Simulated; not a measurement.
## HgSe (model structure, started from the cinnabar type, P3₂21, No. 154, 6 atoms in the cell): properties by level of theory

```
level (code)         equilibrium lattice constant a (Å)  c axis length (Å)
-------------------  ----------------------------------  -----------------
PBE                                      4.561              9.971
PBEsol                                   4.258              9.672
PBE-D3(BJ)                               4.281              9.776
```

The program's density-functional and Hartree–Fock values are scalar-relativistic unless marked +SOC, with PAW data made under PBE.

Computed values are for the static lattice.

A model structure was made by putting elements into a prototype or built by hand; it is no filed structure, need not be a known phase, and can be a saddle point held by its symmetry.

The program is a quantum-chemistry and plane-wave code.
